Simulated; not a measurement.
A 54-atom cell of W vacancy + F interstitial in bcc W, charge 0, off equilibrium (a step of a relaxation). These are PBE, PAW (plane waves to 420 eV) values and carry that method's errors. 4×4×4 shifted k-points, no spin polarisation. The relaxation began from host sites. No random moves were made, so the site's symmetry is held. Other starts of this defect can end lower.

```
54
Lattice="9.553 0.000 0.000 0.000 9.553 0.000 0.000 0.000 9.553" Properties=species:S:1:pos:R:3 pbc="T T T"
W      1.592     1.592     1.592
W      0.000     0.000     3.184
W      1.592     1.592     4.776
W      0.000     0.000     6.369
W      1.592     1.592     7.961
W      0.000     3.184     0.000
W      1.592     4.776     1.592
W      0.000     3.184     3.184
W      1.592     4.776     4.776
W      0.000     3.184     6.369
W      1.592     4.776     7.961
W      0.000     6.369     0.000
W      1.592     7.961     1.592
W      0.000     6.369     3.184
W      1.592     7.961     4.776
W      0.000     6.369     6.369
W      1.592     7.961     7.961
W      3.184     0.000     0.000
W      4.776     1.592     1.592
W      3.184     0.000     3.184
W      4.776     1.592     4.776
W      3.184     0.000     6.369
W      4.776     1.592     7.961
W      3.184     3.184     0.000
W      4.776     4.776     1.592
W      3.184     3.184     3.184
W      4.776     4.776     4.776
W      3.184     3.184     6.369
W      4.776     4.776     7.961
W      3.184     6.369     0.000
W      4.776     7.961     1.592
W      3.184     6.369     3.184
W      4.776     7.961     4.776
W      3.184     6.369     6.369
W      4.776     7.961     7.961
W      6.369     0.000     0.000
W      7.961     1.592     1.592
W      6.369     0.000     3.184
W      7.961     1.592     4.776
W      6.369     0.000     6.369
W      7.961     1.592     7.961
W      6.369     3.184     0.000
W      7.961     4.776     1.592
W      6.369     3.184     3.184
W      7.961     4.776     4.776
W      6.369     3.184     6.369
W      7.961     4.776     7.961
W      6.369     6.369     0.000
W      7.961     7.961     1.592
W      6.369     6.369     3.184
W      7.961     7.961     4.776
W      6.369     6.369     6.369
W      7.961     7.961     7.961
F      1.194     0.000     0.000
```

### Question
Which atoms (counted from 1) feel the largest forces, and how much energy is released by the end of this relaxation?

### Answer

```csv
atom,Fx,Fy,Fz,size (eV/Å)
W18,3.94,0.00,0.00,3.94
F54,-3.24,0.00,0.00,3.24
W13,-0.48,-1.02,1.02,1.52
W1,-0.48,1.02,1.02,1.52
W17,-0.48,-1.02,-1.02,1.52
W5,-0.48,1.02,-1.02,1.52
```
Relaxation lowers the energy by 0.58 eV.
